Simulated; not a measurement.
For CdS (model structure, started from the MnP type and relaxed to the NiAs type, P6₃/mmc, No. 194; run in an orthorhombic cell of 8 atoms, while a and c are those of the hexagonal cell, half as large), PBEsol (PAW) gives:

```
Property                                Result
------------------------------  --------------
equilibrium lattice constant a         3.808 Å
lattice parameter c                    6.365 Å
formation enthalpy              -0.508 eV/atom
```

**Question.** What does PBE-D3(BJ) (plane waves, PAW) give for the same quantities?

**Answer.** 
- lattice constant a: 3.818 Å (goes up by 0.3 %)
- lattice parameter c: 6.412 Å (grows by 0.7 %)
- formation enthalpy: -0.542 eV/atom (moves by -0.034 eV/atom)

Changes are worked out from the printed values.

Unless a cell is named, each level is at its own relaxed cell (PBEsol 19.99, PBE-D3(BJ) 20.24 Å³/atom).

The program's density-functional and Hartree–Fock values are scalar-relativistic unless marked +SOC, with PAW data made under PBE.

A model structure was made by putting elements into a prototype or built by hand; it is no filed structure, need not be a known phase, and can be a saddle point held by its symmetry.
